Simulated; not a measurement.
CsSnI3, response to strain

Start from CsSnI$_{3}$ in the cubic perovskite structure (space group Pm-3m, No. 221; a = 6.271 Å). Axes: x, y, z lie along the cube axes.

Strains are applied to the cell and any free atomic positions relax; under biaxial strain the out-of-plane vector relaxes too; under stress the whole cell relaxes.

The values are results of PBE (PAW; 420 eV plane waves; no SOC), earlier PAW set, not measurements.

Notes on the quantities. energy relative to the base: free energy F.

```tsv
variant	energy relative to the base	band gap	space group
base	0 meV/atom	0.45 eV	Pm-3m (No. 221)
biaxial strain +1.51 %, plane normal [001], relaxed out of plane	+1.8 meV/atom	0.53 eV	P4/mmm (No. 123)
uniaxial strain ε_xx = +5.48 %	+12 meV/atom	0.45 eV	P4/mmm (No. 123)
uniaxial strain ε_yy = +2.74 %	+2.9 meV/atom	0.45 eV	P4/mmm (No. 123)
tensor shear ε_xy = −1.29 %	+0.5 meV/atom	0.43 eV	Cmmm (No. 65)
uniaxial stress, 5 GPa compression along z	+58 meV/atom	zero	P4/mmm (No. 123)
uniaxial stress, 5 GPa compression along x	+58 meV/atom	zero	P4/mmm (No. 123)
uniaxial stress, 8 GPa compression along z	+126 meV/atom	zero	P4/mmm (No. 123)
```

The mesh was chosen for an insulator and is coarse for the gapless case. With I present, leaving out spin-orbit coupling can change the band edges. Stability under load was not tested beyond the relaxation. All final runs are without spin polarisation. Many cubic perovskites are stable only at high temperature; tilts and polar distortions were not tested. The zero or small gap of CsSnI3 under uniaxial stress, 5 GPa compression along z, CsSnI3 under uniaxial stress, 5 GPa compression along x and CsSnI3 under uniaxial stress, 8 GPa compression along z can change with the level of theory.
